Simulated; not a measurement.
A structure of (Mo,Ru) alloy cell MoRu (body-centred cubic start) off equilibrium:

```xyz
16
Lattice="1.5544 -4.6607 -4.6681 4.6662 1.5564 4.6662 -4.6681 -4.6607 1.5544" Properties=species:S:1:pos:R:3 pbc="T T T"
Mo    -1.5268    -7.7561    -1.5268
Mo    -0.0329    -6.2249    -3.1441
Mo    -3.1441    -6.2249    -0.0329
Ru    -1.5340    -4.6395    -1.5340
Mo     0.0054    -6.2448     0.0054
Ru     1.5312    -4.6808    -1.5801
Ru    -1.5801    -4.6808     1.5312
Mo     0.0300    -3.0954     0.0301
Ru     1.5460    -4.7032     1.5460
Ru     3.1173    -3.0607     0.0061
Ru     0.0228     0.0212     0.0228
Ru     0.0061    -3.0608     3.1174
Mo     1.5622    -1.5841     1.5623
Mo     4.6580    -1.5191     1.5467
Mo     1.5467    -1.5191     4.6580
Ru     3.1028    -0.0424     3.1029
```

Level of theory: PBE (plane waves to 420 eV, PAW). Scalar-relativistic, without spin–orbit coupling; the runs are not spin-polarised. Its k-point mesh 5×6×5, Fermi–Dirac width 0.05 eV.

Question: What forces act on the atoms (eV/Å, in the order given), and what is the pressure?

Answer: 
| atom | Fx | Fy | Fz |
|---|---|---|---|
| Mo1 | 0.563 | 0.817 | 0.563 |
| Mo2 | -0.563 | -0.817 | -0.563 |
| Mo3 | -0.563 | -0.817 | -0.563 |
| Ru4 | 0.500 | 0.385 | 0.500 |
| Mo5 | -0.136 | -0.473 | -0.136 |
| Ru6 | -0.500 | -0.385 | -0.500 |
| Ru7 | -0.500 | -0.385 | -0.500 |
| Mo8 | 0.563 | 0.817 | 0.563 |
| Ru9 | -0.402 | -1.037 | -0.402 |
| Ru10 | 0.402 | 1.037 | 0.402 |
| Ru11 | 0.500 | 0.385 | 0.500 |
| Ru12 | 0.402 | 1.037 | 0.402 |
| Mo13 | -0.136 | -0.473 | -0.136 |
| Mo14 | 0.136 | 0.473 | 0.136 |
| Mo15 | 0.136 | 0.473 | 0.136 |
| Ru16 | -0.402 | -1.037 | -0.402 |

Pressure: -0.46 GPa.
